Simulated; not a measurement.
A stack in vacuum: 3 layers of TiSe2, started at parallel, shifted by (1/3,2/3) (TiSe2 octahedral (1T); facing atoms over hollows or bridges).

Computed with PBE+D3(BJ) (plane waves to 420 eV, PAW). No spin–orbit coupling; the runs are not spin-polarised. Its k-point mesh 15×15×1, Fermi–Dirac width 0.05 eV. A dipole correction is on.

Task: Predict its spacing.

Result: 
| Quantity | Value |
|---|---|
| gap between facing atomic planes | 3.04, 3.04 Å |
| step of the vacuum level across the stack (top less bottom) | 0.00 eV |
| work functions of the lower and upper faces | 5.33 and 5.33 eV |
